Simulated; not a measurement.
```
CELL_PARAMETERS angstrom
      3.99922     0.00000     0.00000
      0.00000     3.99922     0.00000
      0.00000     0.00000     6.37398
ATOMIC_POSITIONS crystal
  Cu 0.50000 0.50000 0.00000
  Cu 0.00000 0.00000 0.00000
  I  0.50000 0.00000 0.26594
  I  0.00000 0.50000 0.73406
```

Method: PBEsol+D3BJ with spin-orbit coupling, rigid bands (plane waves, PAW). Condition of this run: hydrostatic pressure -2 GPa (the target of the relaxation). How the cell was made: cell and atoms relaxed with PBEsol+d3bj, then loaded as said.

Q: Predict the hole conductivity mass (n e² τ/σ) at 300 K, by direction if it differs.

A: 0.42 (x), 0.42 (y), 1.04 (z) mₑ.

Q: Predict the electron conductivity mass (n e² τ/σ) at 300 K, by direction if it differs.

A: 0.198 (x), 0.198 (y), 0.23 (z) mₑ.

Q: And the band gap?

A: 1.28 eV at this level; semilocal functionals usually fall short of the measured gap.

Rigid bands, light doping, one relaxation time for all states, no polarons. Geometry: cell and atoms relaxed with PBEsol+D3(BJ).

The crystal is the tetragonal form of CuI (space group P4/nmm), here under tension, as the negative pressure means. An error in the relaxed cell would carry over to the gap and masses.
